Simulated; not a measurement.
bcc Mo (1 1 0) on monoclinic HfO2 (0 1 0), half a monolayer of H at both interfaces (film strained to the substrate, started from cuts of the bulks and a machine-learned relaxation; slabs Hf10O22 and Mo20H2, which can lie off the formulas)

A periodic stack without vacuum, bcc Mo (1 1 0) on monoclinic HfO2 (0 1 0), half a monolayer of H at both interfaces (film strained to the substrate, started from cuts of the bulks and a machine-learned relaxation; slabs Hf10O22 and Mo20H2, which can lie off the formulas): substrate slab Hf10O22, film Mo20H2, surface cells [[0, 1], [-1, 0]] and [[-2, 0], [-3, -2]], film strained by -2.3 and -1.3 %, outermost planes O/O and Mo/Mo as cut, which need not be the usual terminations and can put a slab off its formula.

The start was prepared with a machine-learned potential, and the result is one local minimum, with the in-plane cell held and forces under 0.04 eV/Å; the film can end far from its bulk form.

Levels used, each named beside its values: PBE (plane waves to 420 eV, PAW); r2SCAN (plane waves to 500 eV, PAW). Geometries and values that name no level are of the first. Spin–orbit coupling is left out; the runs are not spin-polarised; PBE gaps are too small against experiment. Its k-point mesh 5×5×1, Fermi–Dirac width 0.05 eV.

| Quantity | Result |
|---|---|
| interface area | 27.3 Å² |
| period | 25.65 Å |
| heights between the nearest atoms of the two slabs at the two interfaces | 0.34 and 0.34 Å |
| Hf–Mo contacts across the interfaces within 1.22 times the sum of covalent radii | 14, mean 3.60 Å |
| Mo–O contacts across the interfaces within 1.22 times the sum of covalent radii | 8, mean 2.10 Å |
| H–Hf contacts across the interfaces within 1.22 times the sum of covalent radii | 2, mean 2.32 Å |
| hole barrier (PBE) | 2.31 eV |
| electron barrier (PBE) | 1.73 eV |
| hole barrier (r2SCAN on the PBE geometry) | 2.56 eV |
| electron barrier (r2SCAN on the PBE geometry) | 1.98 eV |

```xyz
54
Lattice="5.3539 -0.0020 -0.0506 0.8668 5.0875 0.1227 0.8346 -0.5631 25.6336" Properties=species:S:1:pos:R:3 pbc="T T T"
Hf     1.7704     1.9039     1.8862
Hf     4.3419     4.0645     1.4714
Hf     1.7368     4.0335     4.5617
Hf     4.4786     1.7315     3.9967
O      0.8131     0.6566     3.2510
O      5.3905     5.0855     5.2431
O      3.0369     5.5283     0.4117
O      3.4812     0.7275     2.4997
O      0.3007     2.7333     0.6061
O      5.6922     3.1913     2.9923
O      3.0341     3.2069     3.0364
O      2.9500     2.9340     0.5189
Hf     1.8347     1.6793     7.0941
Hf     4.4442     3.9572     6.6774
Hf     1.8002     3.9049     9.7748
Hf     4.5421     1.6030     9.2098
O      0.8882     0.5510     8.5284
O      4.5989    -0.1076    10.3980
O      2.7187     5.0678     6.0259
O      3.5601     0.5686     7.7457
O      5.8855     2.5885     5.5932
O      5.7472     3.0459     8.1278
O      3.0725     3.0424     8.2361
O      3.2063     2.5940     5.5354
Hf     1.9368     1.5720    12.3000
Hf     4.5083     3.7327    11.8853
O      1.9306    -0.1785    11.1493
O      3.2416     0.1080    13.3600
O      5.9405     2.4431    10.7288
O      5.9783     2.9036    13.1654
O      3.3288     2.7023    13.2527
O      3.2446     2.4296    10.7351
Mo     1.7466     0.1179    15.1044
Mo     4.4322     0.1099    15.0831
Mo     0.8034     2.6624    15.2104
Mo     3.4805     2.6345    15.2335
Mo     5.3307     1.3165    17.3984
Mo     2.6515     1.3183    17.4101
Mo     4.4306     3.8733    17.4563
Mo     1.7554     3.8736    17.4856
Mo     3.5567     2.5367    19.7026
Mo     6.2336     2.5357    19.6773
Mo     1.7861    -0.0089    19.6600
Mo     4.4605    -0.0052    19.6226
Mo     1.7826     3.7568    22.0067
Mo     4.4618     3.7550    21.9952
Mo     5.3579     1.1999    21.9196
Mo     2.6827     1.2001    21.9491
Mo     4.5001    -0.1320    24.1780
Mo     1.8143    -0.1241    24.1994
Mo     3.6328     2.4389    24.1717
Mo     6.3101     2.4113    24.1948
H      0.5557     0.3781    13.7365
H      6.5576     4.6959    25.6692
```
